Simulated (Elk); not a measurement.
# Several settings converged on Hf (P-3m1, 2 atoms in the cell)

```yaml
crystal:
  lattice:
    - [1.60298, -2.77643, 0.00000]
    - [1.60298, 2.77643, 0.00000]
    - [0.00000, 0.00000, 5.07525]
  atoms:
    - { symbol: Hf, position: [0.33333, 0.66667, 0.25985] }
    - { symbol: Hf, position: [0.66667, 0.33333, 0.75000] }
```

Base method: PBE, all-electron FP-LAPW, Elk's shipped species files, APW+lo basis with extra local orbitals in Elk 10.2.4.

Base settings: xctype = 20; rgkmax = 7.5; stype = 3; swidth = 0.00367493 Ha; ngridk = 4 4 3; tforce = true; gmaxvr = 18 1/bohr; lmaxapw = 10; lmaxo = 8; nxlo = 2.

**The setting gmaxvr**

The mesh stays at the base's, so the ladder's end is converged at best in this setting alone.

Only quantities that move along the ladder and can be compared are tabulated.

| gmaxvr | free energy less the last step's (meV/atom) |
|---|---|
| 8 1/bohr | -5.07 |
| 10 1/bohr | -4.22 |
| 12 1/bohr | -3.59 |
| 14 1/bohr | -2.53 |
| 16 1/bohr | -2.10 |
| 18 1/bohr | -1.57 |
| 20 1/bohr | -0.58 |
| 24 1/bohr | 0.00 |

Coarsest gmaxvr that holds the free energy within 1 meV/atom: not settled: the last two steps still differ by 0.58 meV/atom, over half the tolerance, so the ladder does not show it.

**The setting lmaxo**

At lmaxo = 3, lmaxi was lowered too, from 4 to 3; at all other steps it stays at 4.

The mesh stays at the base's, so the ladder's end is converged at best in this setting alone.

Only quantities that move along the ladder and can be compared are tabulated.

These are the values that this program gave, and no reference: the integrated charge misses the electron count noticeably.

| lmaxo | free energy less the last step's (meV/atom) |
|---|---|
| 3 | -0.71 |
| 4 | -3.99 |
| 5 | -2.01 |
| 7 | -0.45 |
| 8 | 0.00 |

Coarsest lmaxo that holds the free energy within 1 meV/atom of the last step, with all finer ones: 7; the step before is off by 2.0 meV/atom.

On the base run: the starting cell has typed, rounded lattice constants, without a prior relaxation at this level. Its lattice was rescaled by up to half a per cent. One atom was moved a little off its site on purpose. Values depend on the basis (sphere radii, cutoffs, local orbitals), which need not be converged. Without a gap this mesh is coarse (it stands for a supercell whose shortest vector is 13 Å).
